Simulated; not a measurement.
Worked example: self-consistent single point of Mg3Sn (I4/mmm, 4 atoms in the cell) in the unnamed code

Level of theory: PBEsol, PAW files made with PBE (plane waves; the unnamed code).

Input:

Unnamed-code input:
```yaml
# Mg3Sn
crystal:
  lattice:
    - [-2.231515, 2.231515, 4.499820]
    - [2.231515, -2.231515, 4.499820]
    - [2.231515, 2.231515, -4.499820]
  atoms:
    - { symbol: Mg, position: [0.500000, 0.500000, 0.000000] }
    - { symbol: Mg, position: [0.250000, 0.750000, 0.500000] }
    - { symbol: Mg, position: [0.750000, 0.250000, 0.500000] }
    - { symbol: Sn, position: [0.000000, 0.000000, 0.000000] }
kpoints:
  mp_grid: { grid: [8, 8, 8] }
hamiltonian:
  xc: pbesol
  pseudopotentials: { paw: { folder: ./paw }, kind: paw }
scf:
  occupations: { method: gaussian, width: 0.272 eV }
output:
  forces: true
  eigenvalues: true
  stress: true
```

Log, with long lists cut:

```
WARN basis.ecutwfc = 420 eV, the default
WARN dft: RAYON_NUM_THREADS=1 ignored (pool sized by the plan → 1); use --threads N
Pseudopotentials: kind: paw
Pseudopotential: Mg, paw, valence charge 10
Pseudopotential: Sn, paw, valence charge 14
Crystal: 4 atoms, lattice volume = 89.630 Å³
Basis set: ecut = 420 eV, 1759 PW (Γ), exchange–correlation on 80×80×80 points (8 copies of the dense FFT grid, shifted against one another)
Bands: 27, of which v1, the nominal top of the filled ones, is band 22 counted from 1 (21 counted from 0)
Symmetry: 16 space group operations
Space group: I4/mmm (ITA 139), of the structure as read, at distance tolerance 4.5e-5 Å
k-points: 59 of 512
PAW frozen core: Mg, regenerated for the run's functional, and the local potential with it
PAW frozen core: Sn, regenerated for the run's functional, and the local potential with it
Initial density: superposition of atomic densities (chi_scale 0.1, normalization cell, long waves kept (reshape's long-wave potential 0.00 eV rms))
Initial wavefunctions: pseudopotential atomic-orbital guess
Eigensolver: davidson
Functional: x = pbesol(κ = 0.804, μ = 0.12345679012345678), c = pbesol(β = 0.046)
SCF iter   1: F=—  HF=-11686.889132 eV  |F-HF|=—  |Δ(HF+E_count)|=         —  Δρ=2.71e-2  dr2=9.87e-1  ethr=3.10e-3  ⟨swp⟩=6.0  Hψ=7000  notcnv=0
all-band conjugate gradients solve this SCF's bands
preconditioner: auto → Kerker (q_TF=auto, 2.423 Å⁻¹)
SCF iter   2: F=—  HF=-11686.636462 eV  |F-HF|=—  |Δ(HF+E_count)|=   2.53e-1  Δρ=1.42e-2  dr2=2.75e-1  ethr=2.24e-3  ⟨swp⟩=2.0  Hψ=2927  notcnv=0  defer=10
SCF iter   3: F=—  HF=-11686.572070 eV  |F-HF|=—  |Δ(HF+E_count)|=   6.44e-2  Δρ=4.05e-3  dr2=1.91e-2  ethr=6.25e-4  ⟨swp⟩=2.0  Hψ=2130  notcnv=0  defer=10
SCF iter   4: F=—  HF=-11686.567585 eV  |F-HF|=—  |Δ(HF+E_count)|=   4.49e-3  Δρ=6.47e-4  dr2=6.98e-4  ethr=4.33e-5  ⟨swp⟩=2.0  Hψ=2245  notcnv=0  defer=10
SCF iter   5: F=—  HF=-11686.567414 eV  |F-HF|=—  |Δ(HF+E_count)|=   1.70e-4  Δρ=1.15e-4  dr2=1.99e-5  ethr=1.59e-6  ⟨swp⟩=2.0  Hψ=1853  notcnv=0  defer=11
SCF iter   6: F=—  HF=-11686.567412 eV  |F-HF|=—  |Δ(HF+E_count)|=   2.71e-6  Δρ=3.42e-5  dr2=9.65e-7  ethr=4.52e-8  ⟨swp⟩=2.2  Hψ=2622  notcnv=0  defer=14
SCF iter   7: F=—  HF=-11686.567411 eV  |F-HF|=—  |Δ(HF+E_count)|=   3.16e-7  Δρ=1.03e-5  dr2=1.31e-7  ethr=2.27e-10  ⟨swp⟩=8.2  Hψ=8436  notcnv=0
SCF iter   8: F=-11686.567411 eV  HF=-11686.567411 eV  |F-HF|=2.15e-9  |Δ(HF+E_count)|=   4.31e-8  Δρ=1.87e-6  dr2=5.23e-9  ethr=2.27e-10  ⟨swp⟩=4.6  Hψ=5115  notcnv=0
SCF 1 converged in 8 iterations: F = -11686.567411 eV  dr2 = 5.23e-9
SCF converged after 8 iterations
Free energy (F): -11686.567411 eV
Harris-Foulkes:  -11686.567411 eV  (|F-HF|=2.15e-9)
Internal energy: -11686.506773 eV  (E = F + TS)
E sigma→0 (E₀):  -11686.537092 eV
Entropy (-TS):   -0.060638 eV (-15.160 meV/atom)
Fermi energy:    7.767475 eV
--- Per-component energies (eV) ---
  E_band       = -1129.794719
  E_kinetic    = 377.649257
  E_local      = -6023.657038  (includes V_loc(G=0)·N_el)
  E_nonlocal   = 734.795262
  E_hartree    = 2208.092834
  E_xc         = -203.050727
  E_vxc        = -181.993281  (∫ρ·V_xc dr)
  E_paw        = -5166.483310  (= ΣΔE_a)
  E_vpaw       = -452.775322  (= ΣTr[D̂ρ^β])
  E_aug_tail   = -0.000164  (compensation charges beyond the density's cutoff)
  E_ewald      = -3614.314314
  E_core_change = 0.461427  (= ΣΔE_core)
  E_smearing   = -0.060638  (= −TS)
  E_closure    = 0.000000  (closes the sum)
  Σ components = -11686.567411   (vs F -11686.567411, Δ=0.00e0)
--- Forces (eV/Å), atoms counted from 1 ---
  atom   1  Mg     0.00000000     0.00000000     0.00000000
   [... zero for the other atoms too ...]
  max |Σ_I F_I| component: 6.94e-18 eV/Å
--- Stress (GPa, compression-positive) ---
       -0.328960       0.000000      -0.000000
        0.000000      -0.328960       0.000000
       -0.000000       0.000000      -0.037290
  P = ⅓ Tr σ = -0.2317 GPa (-2.317 kbar)
  The stress holds the Pulay correction. Without it, at fixed plane waves, as pw.x and ABINIT print it: P = -0.2389 GPa
--- Band table (eV; the first three rows and the last of 59) ---
  k-point 0: bands = ["-68.0570", "-68.0547", "-67.9773", "-35.0060", "-35.0060", "-35.0048", "-34.9998", "-34.9889", "-34.9889", "-34.9210", "-34.9210", "-34.9163", "-13.3527", "-13.3487", "-13.3487", "-13.3294", "-13.3249", "-1.4180", "5.9827", [...]
  k-point 1: bands = ["-68.0569", "-68.0549", "-67.9773", "-35.0065", "-35.0042", "-35.0032", "-35.0002", "-34.9917", "-34.9886", "-34.9211", "-34.9209", "-34.9164", "-13.3518", "-13.3492", "-13.3489", "-13.3272", "-13.3257", "-1.2109", "5.4395", [...]
  k-point 2: bands = ["-68.0565", "-68.0553", "-67.9773", "-35.0076", "-35.0030", "-35.0013", "-34.9984", "-34.9965", "-34.9880", "-34.9213", "-34.9206", "-34.9165", "-13.3504", "-13.3497", "-13.3494", "-13.3277", "-13.3218", "-0.6203", "4.4120", [...]
  k-point 58: bands = ["-68.0570", "-68.0547", "-67.9773", "-35.0066", "-35.0066", "-35.0034", "-34.9996", "-34.9886", "-34.9886", "-34.9207", "-34.9207", "-34.9180", "-13.3523", "-13.3478", "-13.3478", "-13.3300", "-13.3247", "-0.4971", "1.9126", [...]
```

The run converged in 8 iterations.

The starting cell comes from a database of computed structures (which also holds hypothetical and non-ambient phases and stackings), without a prior relaxation at this level. The unnamed code's pressure includes its estimate of the finite-basis (Pulay) stress.
